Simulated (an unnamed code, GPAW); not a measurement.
An unnamed-code input for a self-consistent single point of Sr2Sb (I4/mmm, 6 atoms in the cell) (DFT, LDA (PW92), plane waves, PAW files made with PBE):

Unnamed-code input:
```yaml
crystal:
  lattice:
    - [-2.529630, 2.529630, 8.925476]
    - [2.529630, -2.529630, 8.925476]
    - [2.529630, 2.529630, -8.925476]
  atoms:
    - { symbol: Sr, position: [0.000000, 0.500000, 0.500000] }
    - { symbol: Sr, position: [0.500000, 0.000000, 0.500000] }
    - { symbol: Sr, position: [0.321910, 0.321910, 0.000000] }
    - { symbol: Sr, position: [0.678090, 0.678090, 0.000000] }
    - { symbol: Sb, position: [0.134670, 0.134670, 0.000000] }
    - { symbol: Sb, position: [0.865330, 0.865330, 0.000000] }
kpoints:
  mp_grid: { grid: [4, 4, 4] }
hamiltonian:
  xc: lda
  pseudopotentials: { paw: { folder: ./paw }, kind: paw }
scf:
  occupations: { method: fermi_dirac, width: 0.1 }
output:
  forces: true
  eigenvalues: true
  stress: true
```

Q: Translate this input to GPAW.

A: This is the input that was run; spellings and numerical settings could be chosen otherwise.

```python
from ase import Atoms
from ase.units import GPa
from gpaw import GPAW, PW, FermiDirac

atoms = Atoms(['Sr', 'Sr', 'Sr', 'Sr', 'Sb', 'Sb'],
              cell=[[-2.529630, 2.529630, 8.925476],
                    [2.529630, -2.529630, 8.925476],
                    [2.529630, 2.529630, -8.925476]],
              scaled_positions=[[0.000000, 0.500000, 0.500000],
                                [0.500000, 0.000000, 0.500000],
                                [0.321910, 0.321910, 0.000000],
                                [0.678090, 0.678090, 0.000000],
                                [0.134670, 0.134670, 0.000000],
                                [0.865330, 0.865330, 0.000000]],
              pbc=True)

calc = GPAW(mode=PW(600),
            xc='LDA',
            kpts={'size': (4, 4, 4), 'gamma': True},
            occupations=FermiDirac(0.1),
            nbands=-14,
            symmetry={'symmorphic': False, 'tolerance': 0.0005},
            maxiter=100,
            txt='-')

atoms.calc = calc

energy = atoms.get_potential_energy()
print('Energy (eV):', round(energy, 6))
forces = atoms.get_forces()
print('Forces (eV/Ang):')
print(forces.round(5))
stress = atoms.get_stress()
print('Stress (GPa, Voigt):', (stress / GPa).round(4))
```

Basis, cutoffs, solver keys and any potentials are the target program's own. This input uses DFT LDA (Perdew-Wang 92), plane waves, GPAW PAW datasets LDA (gpaw-data 1.0.1). LDA parametrisations can differ slightly between programs.

The starting cell comes from a database of computed structures (which also holds hypothetical and non-ambient phases and stackings), without a prior relaxation at this level. Its lattice was rescaled by a random factor within 2.5 % of one.
